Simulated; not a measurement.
Consider a periodic stack without vacuum, Mo3Si (1 1 1) on silicon (1 1 1) (film strained to the substrate, faces as cut): substrate slab Si30, film Si8Mo21, surface cells [[1, -2], [1, 1]] and [[1, 0], [-1, 1]], film strained by -3.5 and -3.5 %, faces Si/Si and Si/Si as cut (like faces can put a slab off its formula). Its start:

```yaml
crystal:
  lattice:
    - [6.69935, 0.00000, 0.00567]
    - [-3.34968, 5.80181, 0.17404]
    - [-1.09003, 3.51610, 26.73118]
  atoms:
    - { symbol: Si, position: [0.03071, 0.37325, 0.00795] }
    - { symbol: Si, position: [0.67917, 0.79438, 0.01077] }
    - { symbol: Si, position: [0.07634, 0.78081, 0.03154] }
    - { symbol: Si, position: [0.95902, 0.26551, 0.09744] }
    - { symbol: Si, position: [0.62690, 0.60454, 0.09729] }
    - { symbol: Si, position: [0.28764, 0.92689, 0.10180] }
    - { symbol: Si, position: [0.94607, 0.56966, 0.12993] }
    - { symbol: Si, position: [0.61852, 0.90733, 0.12844] }
    - { symbol: Si, position: [0.28423, 0.24361, 0.12769] }
    - { symbol: Si, position: [0.92779, 0.49773, 0.21856] }
    - { symbol: Si, position: [0.59634, 0.83269, 0.21763] }
    - { symbol: Si, position: [0.26246, 0.16754, 0.21726] }
    - { symbol: Si, position: [0.92306, 0.81025, 0.24741] }
    - { symbol: Si, position: [0.58743, 0.14185, 0.24729] }
    - { symbol: Si, position: [0.25614, 0.47699, 0.24748] }
    - { symbol: Si, position: [0.90150, 0.73826, 0.33636] }
    - { symbol: Si, position: [0.56451, 0.06991, 0.33614] }
    - { symbol: Si, position: [0.23377, 0.40571, 0.33648] }
    - { symbol: Si, position: [0.89209, 0.04876, 0.36498] }
    - { symbol: Si, position: [0.56075, 0.38252, 0.36537] }
    - { symbol: Si, position: [0.22613, 0.71313, 0.36765] }
    - { symbol: Si, position: [0.86527, 0.97027, 0.45328] }
    - { symbol: Si, position: [0.53776, 0.30753, 0.45391] }
    - { symbol: Si, position: [0.19956, 0.63509, 0.45921] }
    - { symbol: Si, position: [0.85223, 0.26920, 0.48642] }
    - { symbol: Si, position: [0.53224, 0.61320, 0.48681] }
    - { symbol: Si, position: [0.19466, 0.96145, 0.48267] }
    - { symbol: Si, position: [0.76096, 0.09717, 0.57290] }
    - { symbol: Si, position: [0.53502, 0.51675, 0.57603] }
    - { symbol: Si, position: [0.16343, 0.11341, 0.55210] }
    - { symbol: Si, position: [0.83945, 0.43974, 0.60497] }
    - { symbol: Si, position: [0.46801, 0.71261, 0.65627] }
    - { symbol: Mo, position: [0.40879, 0.06457, 0.61844] }
    - { symbol: Mo, position: [0.15754, 0.33307, 0.62138] }
    - { symbol: Mo, position: [0.87903, 0.82443, 0.62046] }
    - { symbol: Si, position: [0.12829, 0.01296, 0.70340] }
    - { symbol: Si, position: [0.78249, 0.30147, 0.76390] }
    - { symbol: Mo, position: [0.70414, 0.65319, 0.73536] }
    - { symbol: Mo, position: [0.54448, 0.35707, 0.67886] }
    - { symbol: Mo, position: [0.45539, 0.90701, 0.73570] }
    - { symbol: Mo, position: [0.80297, 0.11352, 0.67971] }
    - { symbol: Mo, position: [0.20269, 0.40430, 0.73577] }
    - { symbol: Mo, position: [0.05225, 0.62111, 0.68088] }
    - { symbol: Si, position: [0.43614, 0.59084, 0.81987] }
    - { symbol: Si, position: [0.08972, 0.87916, 0.88031] }
    - { symbol: Mo, position: [0.01493, 0.23874, 0.84838] }
    - { symbol: Mo, position: [0.86100, 0.94617, 0.79180] }
    - { symbol: Mo, position: [0.76249, 0.48809, 0.84798] }
    - { symbol: Mo, position: [0.10931, 0.69899, 0.79192] }
    - { symbol: Mo, position: [0.51265, 0.98528, 0.84800] }
    - { symbol: Mo, position: [0.35641, 0.19330, 0.79183] }
    - { symbol: Si, position: [0.74498, 0.17967, 0.92757] }
    - { symbol: Si, position: [0.40414, 0.45236, 0.97855] }
    - { symbol: Mo, position: [0.34582, 0.82738, 0.96512] }
    - { symbol: Mo, position: [0.16938, 0.53509, 0.90476] }
    - { symbol: Mo, position: [0.05490, 0.06731, 0.96326] }
    - { symbol: Mo, position: [0.41279, 0.27087, 0.90290] }
    - { symbol: Mo, position: [0.82494, 0.55907, 0.96254] }
    - { symbol: Mo, position: [0.67159, 0.77862, 0.90404] }
```

The start was prepared with a machine-learned potential, and the result is one local minimum, with the in-plane cell held and forces under 0.04 eV/Å; the film can end far from its bulk form.

Level of theory: PBE (plane waves to 420 eV, PAW). Spin–orbit coupling is left out; the runs are not spin-polarised; PBE gaps are too small against experiment. Its k-point mesh 5×5×1, Fermi–Dirac width 0.05 eV.

Question: Predict the relaxed interface.

Answer: 
| Item | Result |
|---|---|
| interface area | 38.9 Å² |
| period | 26.64 Å |
| gaps between the outermost planes at the two interfaces | 0.90 and 0.82 Å |
| Mo–Si contacts across the interfaces within 1.22 times the sum of covalent radii | 23, mean 2.74 Å |
| Si–Si contacts across the interfaces within 1.22 times the sum of covalent radii | 5, mean 2.44 Å |
